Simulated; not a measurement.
## Na2S: stress against strain

Na2S (antifluorite, Fm-3m, 23.611 Å³/atom at rest) under an equal strain ε in the (001) plane with the normal axis free, as in a coherent film. PBE in a plane-wave DFT program (PAW, default set), 420 eV, 9×9×9 Γ-centred mesh, Fermi-Dirac smearing 0.05 eV; ions are relaxed within the symmetry of each cell. Stress is positive for a compressed cell.

Here s stands for strain and y for stress xx.

```csv
strain (%),stress xx (GPa)
-3.00,?
-1.50,0.94
-1.00,0.62
-0.50,0.31
0.00,0.00
0.50,-0.30
1.00,-0.59
1.50,-0.87
```

Taking a straight line for y over the 7 complete rows: Means: s 0, y 0.016. About the means, the sum of products is -4.2300 and the sum of squares of s is 7.0000; the slope is their ratio. Least squares gives y = 0.016 - 0.6043·s. Residuals (row less fit): 0.018, 0.000, -0.008, -0.016, -0.014, -0.002, 0.020; standard error 0.016 (degrees of freedom: 5). The slope gives the biaxial elastic modulus of this plane = 60 ± 0.6 GPa.

Q: What does the fit predict for y at s = -3.00, and how far is the calculated value from it?

A: y = 0.016 - 0.6043 × (-3.0) = 1.829 GPa. The calculation gives 1.95 GPa, 0.121 GPa above the prediction (4.3 % of the range of y in the table). The row lies outside the fitted rows, so this is an extrapolation. From the scatter of the fitted rows alone, a prediction at this place has a standard error of 0.025 GPa, so the miss is 4.8 times that.

One order more, fitted to all 13 runs of the series, follows each within 0.01, so the miss is the next term of a smooth law. Rows are the converged runs of the series near zero and its far end; series whose fitted rows scatter by over a few per cent of the range, as at a crossing or softening among them, aren't shown in this form. Most that stay on the fit to the last digits aren't either.
